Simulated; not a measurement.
System: AlN (model structure, started from the HgO type, Fm-3m, No. 225, 6 atoms in the cell). Method: PBEsol (plane waves, PAW).

Run with plane-wave cutoff 520 eV, 12×12×4 k mesh (along the axes of the cell as run), Fermi–Dirac smearing 0.01 eV, scalar-relativistic PAW data made under PBE.

Cell (relaxed at this level):

```xyz
6
Lattice="2.8604 0.0000 0.0000 -1.4302 2.4772 0.0000 0.0000 0.0000 7.0068" Properties=species:S:1:pos:R:3 pbc="T T T"
Al     0.4768     0.8258     3.5034
Al     1.9069     0.0000     5.8390
Al    -0.9534     1.6514     1.1678
N      0.4767     0.8257     0.0000
N      1.9069     0.0000     2.3356
N     -0.9535     1.6515     4.6712
```

**Question.** Give the computed band gap and smallest direct gap on the k points sampled.

**Answer.** 
- band gap = 4.55 eV (indirect)
- smallest direct gap on the k points sampled = 5.63 eV

Note: the relaxation could raise the start's symmetry but not lower it, so the cell can be a saddle point.

The computed numbers hold no vibrational or temperature effects.

It cost around 11 core-seconds (rough) of CPU time.

A model structure was made by putting elements into a prototype or built by hand; it is no filed structure, need not be a known phase, and can be a saddle point held by its symmetry.
